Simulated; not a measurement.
# PBE against r2SCAN: PbSe, biaxial strain +4.69 %, plane normal [111], relaxed out of plane

The parent structure is PbSe in the rock salt structure (space group Fm-3m, No. 225; a = 6.2177 Å). Axes: x, y, z lie along the cube axes.

(Cell as relaxed with PBE.)

Levels (PAW, earlier PAW set): PBE (420 eV, without spin-orbit coupling); r2SCAN (500 eV, scalar-relativistic without spin-orbit coupling).

Each level relaxes its own structure.

```json
[
 {"base": "volume per atom", "PBE": "30.05 Å³", "r2SCAN": "29.47 Å³"},
 {"base": "lattice parameter a", "PBE": "6.218 Å", "r2SCAN": "6.178 Å"},
 {"base": "band gap", "PBE": "0.44 eV", "r2SCAN": "0.67 eV"}
]
```

It is then changed as follows: tensile biaxial strain of 4.69 % in the plane normal to [111], as in epitaxy on a mismatched substrate; the out-of-plane cell vector and the atoms relax.

```tsv
quantity	PBE	r2SCAN
valley order (the lowest conduction-band minima on the path, energy above the VBM, named in the base's zone)	L along [111] 0.07 eV; L along [1-11] 0.47 eV; a point along [01-1], about 0.6 Å⁻¹ from Γ 1.42 eV	?
smallest direct gap	0.47 eV	?
ratio −ε⊥/ε∥	1.03	?
electron mass	0.26 mₑ along k, 0.12 mₑ across (at L)	?
```

Question: Given the PBE results, estimate those of r2SCAN.

Answer: 
- valley order (the lowest conduction-band minima on the path, energy above the VBM, named in the base's zone), r2SCAN: L along [111] 0.24 eV; L along [1-11] 0.70 eV; a point along [01-1], about 0.6 Å⁻¹ from Γ 1.67 eV
- smallest direct gap, r2SCAN: 0.70 eV
- ratio −ε⊥/ε∥, r2SCAN: 1.06
- electron mass, r2SCAN: 0.29 mₑ along k, 0.14 mₑ across (at L)

Both order the valleys alike; PBE's smallest direct gap lies 0.23 eV below r2SCAN's; PBE's ratio −ε⊥/ε∥ lies 0.03 below r2SCAN's. Neither level is exact; r2SCAN is the comparison here, not a measurement.

Spin-orbit coupling, missing from the scalar runs, can matter with Pb. Effective masses come from finite differences of ±0.01 Å⁻¹. Along k means along the line from Γ to the band edge. Whether these cells are dynamically stable was not tested. A zero or small gap of PbSe under biaxial strain +4.69 %, plane normal [111], relaxed out of plane can be the functional's error rather than a property of the material.
